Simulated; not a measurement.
Structures of equal composition on the (111)A surface of zinc-blende InP (In plane on top): 2x2 Al adatom at H3; 2x2 Al adatom at T4. The slabs share one bottom face, and each structure is named by its start. These are constructed structures in small cells; real faces may alloy, dewet or reconstruct in larger ones, and not all known structures of the face are among them. Slabs of about 14 Å with all that they carry, Fermi-Dirac smearing of 0.025 eV. Bottom of the slabs: H caps. Relaxed from the named starts with such symmetry as they have, on meshes of like density; energies extrapolated to zero smearing; no spin-orbit coupling, no U. Spin-polarised runs, if any, are marked in brackets, and their order is one that fits the cell; the others ran without spin. Where a second, spin-polarised start was run, the lower counts.

Host crystal: zinc-blende InP, with a band gap (PBE, scalar-relativistic without spin-orbit coupling).

Calculation: PBE (plane waves to 420 eV, PAW).

Problem. Order them by energy per 1x1 cell (lowest first) at the level PBE.

Solution. 2x2 Al adatom at T4 (0.000 eV, a narrow gap of 0.13 eV by band count), 2x2 Al adatom at H3 (0.031 eV, gap 0.31 eV on the mesh)
